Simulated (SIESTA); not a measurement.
**Several settings converged on a (001) slab of SnO (cut from a parent of space group no. 129; 8 atoms in the cell)**

```xyz
8
Lattice="3.7810 0.0000 0.0000 0.0000 3.7810 0.0000 0.0000 0.0000 21.1082" Properties=species:S:1:pos:R:3 pbc="T T T"
Sn     1.8905     0.0000     7.0000
Sn     0.0000     1.8905     9.2924
O      1.8905     1.8905     8.1462
O      0.0000     0.0000     8.1462
Sn     1.8905     0.0000    11.8158
Sn     0.0000     1.8905    14.1082
O      1.8905     1.8905    12.9620
O      0.0000     0.0000    12.9620
```

Base method: GGA PBEsol, numerical atomic orbitals TZP, PseudoDojo PBEsol standard norm-conserving potentials (rewritten from UPF to PSML) (SIESTA).

Base settings: XC.functional = GGA; XC.authors = PBEsol; potentials = PseudoDojo PBEsol standard; PAO.BasisSize = TZP; PAO.EnergyShift = 0.005 Ry; MeshCutoff = 300 Ry; kgrid.MonkhorstPack = 3 3 1; OccupationFunction = FD; ElectronicTemperature = 20 meV; MaxSCFIterations = 150.

Core times come from one kind of shared machine, to one figure; runs under 30 s give none.

**The vacuum**

The mesh stays at the base's, so the ladder's end is converged at best in this setting alone.

Only quantities that move along the ladder and can be compared are tabulated; forces are left out, as grid noise moves with the cell; the gap is left out on so coarse a mesh.

| vacuum between outermost atoms (Å) | free energy less the last step's (meV/atom) | core time / last (rough) |
|---|---|---|
| 3.0 | -44.97 | 0.7 |
| 5.0 | -8.04 | 1 |
| 7.0 | -0.36 | 1 |
| 10.0 | -0.05 | 0.7 |
| 14.0 | 0.11 | 0.7 |
| 30.0 | 0.00 | 1 |

Smallest vacuum between outermost atoms (Å) that holds the free energy within 2 meV/atom of the last step, with all finer ones: 7.0; the step before is off by 8.0 meV/atom.

**The k-point mesh**

Only quantities that move along the ladder and can be compared are tabulated.

```tsv
kgrid.MonkhorstPack	free energy less the last step's (meV/atom)	largest difference of a force vector from the last step's (eV/Å)	gap on the mesh (eV)	core time / last (rough)
2 2 1	10.92	0.385	1.014	0.4
3 3 1	-1.89	0.081	1.951	0.7
5 5 1	0.28	0.003	1.437	0.8
8 8 1	0.00	0.000	1.013	0.8
10 10 1	0.00	0.000	1.009	0.6
14 14 1	0.00	0.000	1.015	0.8
16 16 1	0.00	0.000	1.011	1
```

Coarsest kgrid.MonkhorstPack that holds the forces within 0.005 eV/Å of the last step, with all finer ones: 5 5 1; the step before is off by 0.081 eV/Å.

Coarsest kgrid.MonkhorstPack that holds the free energy within 1 meV/atom of the last step, with all finer ones: 5 5 1; the step before is off by 1.9 meV/atom.

The gap on the mesh jumps among the three coarsest meshes (1.014, 1.951 and 1.437 eV) and is steady from 8 8 1 on, at 1.009 to 1.015 eV. That 2 2 1 comes close to this value does not make it a converged mesh: its energy and forces are still far off.

**The cutoff of the real-space grid**

The mesh stays at the base's, so the ladder's end is converged at best in this setting alone.

Only quantities that move along the ladder and can be compared are tabulated; the gap is left out on so coarse a mesh.

```csv
MeshCutoff,free energy less the last step's (meV/atom),largest difference of a force vector from the last step's (eV/Å),core time / last (rough)
150 Ry (159 Ry used),-6.47,0.037,0.09
180 Ry (198 Ry used),-4.01,0.002,0.1
210 Ry (229 Ry used),-2.25,0.005,0.2
300 Ry (309 Ry used),-1.03,0.004,0.3
360 Ry (388 Ry used),-0.32,0.001,0.5
600 Ry (635 Ry used),0.00,0.000,1
```

Coarsest MeshCutoff that holds the free energy within 5 meV/atom of the last step, with all finer ones: 180 Ry (198 Ry used), at about 0.1 of the last step's time; the step before is off by 6.5 meV/atom.

Coarsest MeshCutoff that holds the forces within 0.01 eV/Å of the last step, with all finer ones: 180 Ry (198 Ry used), at about 0.1 of the last step's time; the step before is off by 0.037 eV/Å.

On the base run: the starting cell has typed, rounded lattice constants, without a prior relaxation at this level. The slab is cut from that crystal, and its faces are unrelaxed. Its lattice was rescaled by up to half a per cent. Spin polarisation is off, though cut faces can carry moments; a gap of a slab can lie between surface states. Values carry the incompleteness of an atom-centred basis. In the base run, forces exceed 1 eV/Å. Another mesh or the band path of this cell gives a smaller gap, so this value is not converged in the mesh.
